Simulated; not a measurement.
A 64-atom cell of C on the N site in zinc-blende AlN, charge +1, off equilibrium (a step of a relaxation). These are PBE, PAW (plane waves to 420 eV) values and carry that method's errors. 2×2×2 shifted k-points, spin-polarised from a moment of 2 μB. The relaxation began from the geometry relaxed at the charge before, with small random moves. Other starts of this defect can end lower.

```
64
Lattice="8.806 0.000 0.000 0.000 0.000 -8.806 0.000 8.806 0.000" Properties=species:S:1:pos:R:3 pbc="T T T"
Al     0.015     0.012     0.004
Al    -0.012     2.167    -2.260
Al     2.215     2.147     0.050
Al     2.209    -0.027    -2.203
C      1.108     3.283    -1.104
N      1.101     1.078    -3.336
N      3.319     1.106    -1.110
N      3.312     3.312    -3.319
Al    -0.032     4.476     0.051
Al    -0.012     6.610    -2.196
Al     2.203     6.613     0.002
Al     2.210     4.465    -2.269
N      1.110     7.714    -1.096
N      1.105     5.548    -3.326
N      3.318     5.517    -1.094
N      3.310     7.710    -3.302
Al     0.002    -0.003    -4.407
Al    -0.007     2.196    -6.591
Al     2.211     2.211    -4.404
Al     2.214    -0.007    -6.584
N      1.100     3.311    -5.502
N      1.091     1.077    -7.684
N      3.316     1.097    -5.501
N      3.312     3.324    -7.672
Al    -0.002     4.417    -4.433
Al    -0.004     6.627    -6.588
Al     2.206     6.614    -4.411
Al     2.226     4.405    -6.599
N      1.103     7.709    -5.499
N      1.126     5.537    -7.684
N      3.307     5.510    -5.500
N      3.321     7.717    -7.697
Al     4.419     0.000     0.015
Al     4.391     2.200    -2.193
Al     6.614     2.211     0.009
Al     6.599     0.000    -2.208
N      5.511     3.314    -1.095
N      5.499     1.108    -3.300
N      7.717     1.097    -1.087
N      7.713     3.312    -3.300
Al     4.409     4.422     0.002
Al     4.414     6.611    -2.207
Al     6.601     6.615     0.008
Al     6.610     4.394    -2.188
N      5.507     7.709    -1.101
N      5.509     5.510    -3.304
N      7.711     5.525    -1.089
N      7.700     7.712    -3.301
Al     4.412     0.002    -4.400
Al     4.416     2.200    -6.596
Al     6.598     2.195    -4.407
Al     6.607     0.003    -6.599
N      5.506     3.311    -5.501
N      5.510     1.108    -7.705
N      7.705     1.106    -5.507
N      7.702     3.301    -7.685
Al     4.407     4.410    -4.399
Al     4.406     6.606    -6.601
Al     6.604     6.609    -4.401
Al     6.596     4.417    -6.597
N      5.507     7.711    -5.499
N      5.501     5.506    -7.708
N      7.702     5.511    -5.505
N      7.700     7.710    -7.700
```

Which atoms (counted from 1) feel the largest forces, and how much energy is released by the end of this relaxation?


```
atom     Fx     Fy     Fz  size (eV/Å)
----  -----  -----  -----  -----------
Al3    0.69  -0.08   0.50         0.85
Al2   -0.46  -0.61  -0.29         0.82
N24    0.05  -0.40  -0.57         0.70
Al12   0.61   0.22   0.02         0.65
```
Relaxation lowers the energy by 0.18 eV.
